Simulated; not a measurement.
Consider the following.

```
CELL_PARAMETERS angstrom
      3.69584     0.00000     0.00000
     -1.84792     3.12262     0.00000
      0.00000     0.00000     5.76762
ATOMIC_POSITIONS crystal
  Hf 0.00000 0.00000 0.00000
  S  0.33512 0.67024 0.24914
  S  0.66488 0.32976 0.75086
```

No spin polarisation.

Computed with PBE-D3(BJ)/PAW, spin-orbit coupling left out. Γ-centred 11×11×6 mesh, Fermi–Dirac width 0.05 eV.

### Question
Predict the gap character and pressure.

### Answer
- Gap character: indirect, Γ → L₂
- Pressure (mean of the normal stresses, compression positive): -1.39 GPa

Spin-orbit coupling, missing from the scalar runs, can matter with Hf. The cells carry an imposed strain or load. Whether these cells are dynamically stable was not tested. The cell was made from HfS2 in the CdI2 type structure (space group P-3m1, No. 164; layered, stacked along the Cartesian z axis) by this change: uniaxial strain ε_xx = +2.50 %.
